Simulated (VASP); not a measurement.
## BN: stress against strain

BN (zinc blende, F-43m, 5.956 Å³/atom and stress up to 0.27 GPa in the relaxed cell, cube axes along x, y and z) under a strain ε along a cube axis (axis z), the other axes held. PBE in VASP (plane waves, PAW), 600 eV, 14×14×14 Γ-centred mesh, Gaussian smearing 0.05 eV; ions are relaxed, or left where forces stay under 0.02 eV/Å, within the symmetry of each cell. Stress is positive for a compressed cell.

Here s stands for strain and y for stress zz.

```csv
strain (%),stress zz (GPa)
-1.50,11.63
-1.00,7.62
-0.50,3.65
0.00,-0.27
0.50,-4.15
1.00,-7.99
1.50,-11.78
3.00,?
```

Fit y against s with a straight line, and predict the withheld value at s = 3.00.

Means: s 0, y -0.184. About the means, the sum of products is -54.625 and the sum of squares of s is 7.0000; the slope is their ratio. Least squares gives y = -0.184 - 7.8036·s. Residuals (row less fit): 0.109, 0.000, -0.068, -0.086, -0.064, -0.002, 0.109; standard error 0.089 (degrees of freedom: 5). The slope gives the elastic constant C11 = 780 ± 3 GPa (± standard error of the fit, which holds the terms cut off). At the withheld row, y = -0.184 - 7.8036 × 3.0 = -23.595 GPa. The calculation gives -22.90 GPa, 0.695 GPa above the prediction (2.0 % of the range of y in the table). The row lies outside the fitted rows, so this is an extrapolation. From the scatter of the fitted rows alone, a prediction at this place has a standard error of 0.139 GPa, so the miss is 5.0 times that.

A polynomial of degree 2 through the 12 other runs of the series gives -22.89 there, so most of the miss is curvature that the fit leaves out. Rows are the converged runs of the series near zero and its far end, less any whose ions stayed unrelaxed beside relaxed ones; series whose fitted rows scatter by over a few per cent of the range, as at a crossing or softening among them, aren't shown in this form. Most that stay on the fit to the last digits aren't either.
